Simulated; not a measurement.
Base system: MgTe in the wurtzite structure (space group P6_3mc, No. 186; a = 4.561 Å, c = 7.412 Å). Axes: x lies along a and z along c of the hexagonal cell.

Method: Kohn–Sham DFT with the PBEsol functional, run with PAW and 420 eV plane waves, no spin-orbit coupling.

Now apply this change: uniaxial strain ε_zz = +2.40 %, all other strain components held at zero, atoms relaxed at fixed cell.

Task: Predict the stress tensor and what it implies for the stiffness.

Result: Stress of the strained cell less that of the base (GPa, compression positive):
```
  -0.57    0.00    0.00
   0.00   -0.57    0.00
   0.00    0.00   -1.33
```

Then −Δσ_ii/ε with ε = 0.0240 gives secant stiffness values (nonlinear terms included at this strain): C33 ≈ 55 GPa, C13 ≈ 24 GPa and C23 ≈ 24 GPa.

No phonon test of stability was made.
